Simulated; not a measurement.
Structures of equal composition on the (115) surface of silicon: 2 pairs of surface atoms bonded, Ge on one of 6 surface atoms, no caps; 2 pairs of surface atoms bonded, Ge on one of 6 atoms of the third shell, no caps; 2 pairs of surface atoms bonded, Ge on one of 6 atoms under the surface, no caps. The slabs share one bottom face, and each structure is named by its start. These are constructed structures in small cells; real faces may alloy, dewet or reconstruct in larger ones, and not all known structures of the face are among them. Slabs of 48 Si and Ge atoms, one of them Ge, spanning two 1x1 cells (so energies per 1x1 cell are half of those per Ge atom), Fermi-Dirac smearing of 0.025 eV. Bottom of the slabs: built like the top, H on every dangling bond, free. Relaxed from the named starts with such symmetry as they have, on meshes of like density; energies extrapolated to zero smearing; spin only where a row says so; no spin-orbit coupling, no U. Brackets mark spin-polarised runs, whose order is one that fits the cell. Where a second, spin-polarised start was run, the lower counts.

The numbers are results of PBE (plane waves to 420 eV, PAW), not measurements.

Q: Put the candidates in order of energy per 1x1 cell, lowest first, for PBE.

A: 2 pairs of surface atoms bonded, Ge on one of 6 surface atoms, no caps (0.000 eV, gap 0.44 eV on the mesh), 2 pairs of surface atoms bonded, Ge on one of 6 atoms under the surface, no caps (0.143 eV, gap 0.51 eV on the mesh), 2 pairs of surface atoms bonded, Ge on one of 6 atoms of the third shell, no caps (0.187 eV, gap 0.45 eV on the mesh)
